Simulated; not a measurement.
**Quick settings and what they miss: LaN3O6 (R3m, 10 atoms in the cell)**

Self-consistent single point.

```yaml
crystal:
  lattice:
    - [5.29132, 3.05494, 1.45148]
    - [-5.29132, 3.05494, 1.45148]
    - [0.00000, -6.10989, 1.45148]
  atoms:
    - { symbol: La, position: [0.28085, 0.28085, 0.28085] }
    - { symbol: N, position: [0.87492, 0.41346, 0.87492] }
    - { symbol: N, position: [0.87492, 0.87492, 0.41346] }
    - { symbol: N, position: [0.41346, 0.87492, 0.87492] }
    - { symbol: O, position: [0.15501, 0.15501, 0.57674] }
    - { symbol: O, position: [0.57674, 0.15501, 0.15501] }
    - { symbol: O, position: [0.15501, 0.57674, 0.15501] }
    - { symbol: O, position: [0.86104, 0.86104, 0.60801] }
    - { symbol: O, position: [0.60801, 0.86104, 0.86104] }
    - { symbol: O, position: [0.86104, 0.60801, 0.86104] }
```

Method: LDA (PW92), PAW files made with PBE (plane waves).

Base settings: basis.ecutwfc = 420 eV; kpoints.mp_grid.grid = 4 4 4; hamiltonian.xc = lda; hamiltonian.pseudopotentials = {kind: paw} (the program's default PAW files); scf.occupations.method = fixed.

Tight run (finer mesh or higher cutoff; not a proven limit): basis.ecutwfc: 420 eV → 590 eV; kpoints.mp_grid.grid: 4 4 4 → 6 6 6; scf.convergence.dr2_threshold: default (1e-07 eV) → 1e-09 eV. It gave top of the valence band (on the code's own zero) 3.46 eV; gap on the k-point mesh 2.09 eV; pressure -10.91 GPa; largest force (vector length) 1.839 eV/Å.

Quick runs, as changes from the base:
- A: the base itself
- B: basis.ecutwfc: 420 eV → 210 eV; hamiltonian.xc: lda → pbesol; scf.occupations.method: fixed → gaussian; scf.occupations.width: default → 0.136 eV [PBEsol]
- C: basis.ecutwfc: 420 eV → 335 eV; kpoints.mp_grid.grid: 4 4 4 → 6 6 6; hamiltonian.xc: lda → pbesol; scf.occupations.method: fixed → methfessel_paxton; scf.occupations.width: default → 0.136 eV [PBEsol]
- D: basis.ecutwfc: 420 eV → 210 eV; kpoints.mp_grid.grid: 4 4 4 → 2 2 2; scf.occupations.method: fixed → cold; kpoints.mp_grid.shift: default → 0.5 0.5 0.5; scf.occupations.width: default → 0.2 eV
- E: basis.ecutwfc: 420 eV → 250 eV; kpoints.mp_grid.grid: 4 4 4 → 1 1 1; scf.convergence.dr2_threshold: default (1e-07 eV) → 0.0001 eV
- F: basis.ecutwfc: 420 eV → 250 eV; kpoints.mp_grid.grid: 4 4 4 → 6 6 6

Dashes: energy of B, C, another energy zero.

Gaps are read on each run's own mesh, which may miss the band edges.

† marks runs with another functional, U, potentials or spin treatment: their distance from the tight run is not a convergence error alone.

The count of work is k-points × plane waves × bands × iterations; it is no time. 

Pressures in the table are the program's without its Pulay estimate, at a fixed set of plane waves; the tight run's value above holds the estimate.

The starting cell comes from a database of computed structures (which also holds hypothetical and non-ambient phases and stackings), without a prior relaxation at this level. Its lattice was rescaled by a random factor within 2.5 % of one. In the base run, with a pressure of about -11 GPa the cell is away from its equilibrium volume at this level. In the base run, forces exceed 1 eV/Å.

```csv
run,energy less tight (meV/atom),pressure less tight (GPa),largest miss in a force vector (eV/Å),gap on the mesh less tight (eV),count of work / tight
A,5.3,-0.57,0.011,0.000,0.20
B†,–,-132.64,0.783,0.221,0.065
C†,–,-3.57,0.713,0.077,0.41
D,3722.0,-142.76,1.212,0.583,0.0100
E,1135.0,-67.58,0.838,0.930,0.0059
F,1319.8,-65.99,0.727,-0.016,0.22
```

Among the runs at the tight run's level, the energy misses run from 5.3 to 3722.0 meV/atom.

Keys are those of the program.
